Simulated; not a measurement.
Seebeck coefficient (μV/K, mean over directions) of n-type LaCuSeO (P4/nmm) against carrier density, PBEsol, rigid bands run with an electronic-structure code. Computed gap 1.42 eV; densities at which minority carriers matter at this gap, or further valleys turn the trend, are left out. Conductivity mass 0.57 mₑ (harmonic mean over directions), N_c = 2.3e19 cm⁻³ at 300 K.

```csv
electron density,300 K,500 K
1e16 cm⁻³,-868,-925
1e17 cm⁻³,…,-727
1e18 cm⁻³,…,-529
3e18 cm⁻³,-377,-434
1e19 cm⁻³,-275,-331
3e19 cm⁻³,-185,-239
1e20 cm⁻³,-98,-146
3e20 cm⁻³,-47,-86
1e21 cm⁻³,…,-52
```

**Question.** What belongs in the gaps?

**Answer.** 
- 1e17 cm⁻³, 300 K: -669
- 1e18 cm⁻³, 300 K: -471
- 1e21 cm⁻³, 300 K: -29

Rigid bands with a gap fixed in temperature, one relaxation time for all states, no polarons or phonon drag, and whether or not such doping can be reached. Spin-orbit coupling is left out.

Formula and space group known from diffraction (Crystallography Open Database), not checked to be the room-temperature form: LaCuSeO (P4/nmm).
